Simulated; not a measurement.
The reference is ZnSe in the zinc blende structure (space group F-43m, No. 216).

```yaml
crystal:
  lattice:
    - [0.00000, 2.86650, 2.86650]
    - [2.86650, 0.00000, 2.86650]
    - [2.86650, 2.86650, 0.00000]
  atoms:
    - { symbol: Zn, position: [0.00000, 0.00000, 0.00000] }
    - { symbol: Se, position: [0.25000, 0.25000, 0.25000] }
```

Cartesian axes are those of the cell as printed.

Calculations: Kohn–Sham DFT with the PBE functional, run with PAW and 420 eV plane waves, spin-orbit coupling left out.

Base values:

| Quantity | Value |
|---|---|
| Pressure | 0.0 kbar |
| Valley order | Γ 1.15 eV; L along ⟨111⟩ 2.49 eV |

Perturbation: compressive biaxial strain of 2.50 % in the plane normal to [001], as in epitaxy on a mismatched substrate; the out-of-plane cell vector and the atoms relax.

Problem. Estimate the effect on the pressure and valley order.

Solution. The pressure (mean of the normal stresses, compression positive) goes from zero to 13.3 kbar; the valley order (the lowest conduction-band minima on the path, energy above the VBM, named in the base's zone) becomes Γ 1.16 eV; L along [111] 2.42 eV (base: Γ 1.15 eV; L along ⟨111⟩ 2.49 eV).

The levels and masses belong to the bands next to the band gap. Whether these cells are dynamically stable was not tested.
